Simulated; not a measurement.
# Sn with two functionals, Sn → Ni

The parent structure is Sn (space group I4_1/amd, No. 141; a = 5.947 Å, c = 3.212 Å).

(Cell as relaxed with PBE.)

Levels (PAW, earlier PAW set): PBE (420 eV, without spin-orbit coupling); r2SCAN (500 eV, spin-orbit coupling left out).

Each level relaxes its own structure.

```csv
base,PBE,r2SCAN
volume per atom,28.40 Å³,27.60 Å³
lattice parameter a,5.947 Å,5.888 Å
band gap,zero,zero
```

Modification: Ni takes the place of Sn on all its sites; the structure is relaxed again.

| quantity | PBE | r2SCAN |
|---|---|---|
| shortest interatomic distance | 2.308 Å | [?] |
| magnetic state | ferromagnetic | [?] |

### Question
Given the PBE results, estimate those of r2SCAN.

### Answer

- shortest interatomic distance, r2SCAN: 2.279 Å
- magnetic state, r2SCAN: ferromagnetic

PBE's shortest interatomic distance lies 0.029 Å above r2SCAN's (1.3 %); the two agree on the magnetic state. Neither level is exact; r2SCAN is the comparison here, not a measurement.

The magnetic state is the one reached from the starting moments; the real material's order can differ, and small cells can't hold many antiferromagnetic ones. No phonon test of stability was made. As relaxed here, Ni is a hypothetical phase, not in the database extracts checked.
